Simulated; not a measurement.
BeSe under load (space group I-4m2), PBEsol with spin-orbit coupling, rigid bands run with an electronic-structure code. Condition of this run: uniaxial stress zz = -2 GPa (compression positive) (the target of the relaxation). Band gap 2.24 eV, N_c = 1.24e19 cm⁻³ and N_v = 8.88e18 cm⁻³ at 300 K, conductivity masses along z (a = (0.00, 2.55, 2.61) Å; b = (2.55, 0.00, 2.61) Å; c = (2.55, 2.55, 0.00) Å) of 0.278 mₑ (electrons) and 0.625 mₑ (holes). Take k_BT = 0.02585 eV.

**Question.** A film of it is 3 nm thick, with its normal along the direction named. Estimate the confinement energies in an infinite well.

**Answer.** ħ²π²/(2m t²) = 0.376 eV·nm²/(m/mₑ × t²) gives 150 meV for electrons and 66.8 meV for holes, so the gap would widen to about 2.46 eV. Finite barriers and nonparabolic bands lower this, and with several valleys or bands the heaviest mass along the normal sets the lowest level, not this average.

**Question.** What built-in voltage has an abrupt junction with N_A = 1e17 and N_D = 1e17 cm⁻³, all dopants ionised?

**Answer.** V_bi = E_g/e − (k_BT/e) ln(N_c N_v/(N_A N_D)) = 2.24 − 0.02585 × 9.31 = 2.00 V, for the computed gap.

**Question.** What thermal injection velocity √(2k_BT/πm) limits a ballistic channel along the direction named?

**Answer.** 1.02e7 cm/s for electrons and 6.81e6 cm/s for holes, a ratio of √(m_h/m_e) = 1.50, for dilute carriers.

Rigid bands with the computed gap; masses take one relaxation time for all states.
